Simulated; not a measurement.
The parent structure is GaAs in the zinc blende structure (space group F-43m, No. 216; a = 5.659 Å).

Now apply this change: a fraction x = 0.75 of the As sites is given to P, ordered in a cell of 8 atoms (starting symmetry Amm2) and fully relaxed.

The other end (x = 1) is GaP in the zinc blende structure (space group F-43m, No. 216): 20.11 Å³/atom, gap 1.45 eV.

Levels (PAW): PBEsol (420 eV, no spin-orbit coupling); PBEsol+SOC (420 eV, with spin-orbit coupling).

The geometry is relaxed with PBEsol.

PBEsol band gap: 1.25 eV
PBEsol width of the top valence band: 2.14 eV
PBEsol valence-band top at Γ: 0.00, -0.04, -0.05 eV
PBEsol gap character: direct at Γ

Predict the band gap, width of the top valence band, valence-band top at Γ and gap character from PBEsol+SOC.

The band gap drops by 0.05 eV, from 1.25 eV to 1.20 eV; the width of the top valence band rises by 0.02 eV to 2.16 eV; the valence-band top at Γ (three highest Kramers pairs, from the VBM) goes from 0.00, -0.04, -0.05 eV to 0.00, -0.04, -0.20 eV; the gap character (in this cell's own zone, which can be folded) stays direct at Γ.

Single points use the geometry relaxed with PBEsol. The spin-orbit shifts are approximate. These are small ordered cells, not random alloys; other orderings at the same x differ. No phonon test of stability was made. Labels are those of the standard path for the cell's own space group.
